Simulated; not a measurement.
Take Ga2O3 (space group C2/m, No. 12) as the base.

```
Ga2O3
1.0
    6.22762    -1.54173     0.00000
    6.22762     1.54173     0.00000
   -1.39233     0.00000     5.71032
Ga O
4 6
Direct
  0.08991   0.08991   0.79470
  0.91009   0.91009   0.20530
  0.65850   0.65850   0.31416
  0.34150   0.34150   0.68584
  0.16349   0.16349   0.10919
  0.83651   0.83651   0.89081
  0.17371   0.17371   0.56436
  0.82629   0.82629   0.43564
  0.49603   0.49603   0.25671
  0.50397   0.50397   0.74329
```

Cartesian axes are those of the cell as printed.

Level of theory: PBE, no SOC.

Base values:

The band gap comes out as 2.01 eV and the gap character is indirect, k = (0.455, -0.455, -1/2) in the run's primitive reciprocal basis → Γ.

Modification: compressive biaxial strain of 1.11 % in the (001) plane, whose normal is the Cartesian z axis (not the tilted c axis), as in epitaxy on a mismatched substrate; the out-of-plane cell vector and the atoms relax.

What happens to the in-plane stress, band gap, out-of-plane strain and gap character?

The mean in-plane stress (compression positive) is +3.5 GPa; the band gap goes up by 0.10 eV to 2.11 eV; the out-of-plane strain comes out as +0.69 %; the gap character stays indirect, with the valence-band maximum on the line M₂–D in both cells and the conduction-band minimum at Γ. The small shift of the maximum along that line is within the k-point sampling.

Gaps are read on the SCF mesh and a high-symmetry path. Whether these cells are dynamically stable was not tested.
